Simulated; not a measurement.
**Response to strain in TiO2**

Take TiO₂ in the anatase structure (space group I4_1/amd, No. 141; a = 3.7988 Å, c = 9.7008 Å) as the base. Axes: x, y, z lie along a, b, c of the conventional cell.

Strains are applied to the cell and any free atomic positions relax; under biaxial strain the out-of-plane vector relaxes too.

Level of theory: PBE, PAW, 420 eV (spin-orbit coupling left out).

Notes on the quantities. pressure: mean of the normal stresses, compression positive; energy relative to the base: free energy F.

| case | band gap | pressure | smallest direct gap | energy relative to the base |
|---|---|---|---|---|
| base | 2.13 eV | 0.00 GPa | 2.43 eV | 0 meV/atom |
| biaxial strain −4.24 %, plane normal [001], relaxed out of plane | ___ | ___ | ___ | ___ |
| biaxial strain −3.66 %, plane normal [001], relaxed out of plane | 2.48 eV | 6.16 GPa | 2.75 eV | +25 meV/atom |
| biaxial strain +0.75 %, plane normal [001], relaxed out of plane | 2.06 eV | -1.31 GPa | 2.39 eV | +1.1 meV/atom |
| isotropic strain −5.69 % | 2.30 eV | 48.76 GPa | 2.77 eV | +0.244 eV/atom |
| isotropic strain +0.20 % | 2.12 eV | -1.11 GPa | 2.42 eV | +0.2 meV/atom |
| uniaxial strain ε_zz = +5.33 % | 2.22 eV | -7.81 GPa | 2.41 eV | +19 meV/atom |
| tensor shear ε_xz = +3.65 % | 2.14 eV | -0.35 GPa | 2.45 eV | +9.4 meV/atom |
| tensor shear ε_xy = −3.20 % | 2.08 eV | 0.08 GPa | 2.30 eV | +8.9 meV/atom |

Q: What belongs in the blanks?

A: 
- biaxial strain −4.24 %, plane normal [001], relaxed out of plane, band gap: 2.52 eV
- biaxial strain −4.24 %, plane normal [001], relaxed out of plane, pressure: 7.15 GPa
- biaxial strain −4.24 %, plane normal [001], relaxed out of plane, smallest direct gap: 2.81 eV
- biaxial strain −4.24 %, plane normal [001], relaxed out of plane, energy relative to the base: +34 meV/atom

Stability against distortions was not tested. The final runs are not spin-polarised.
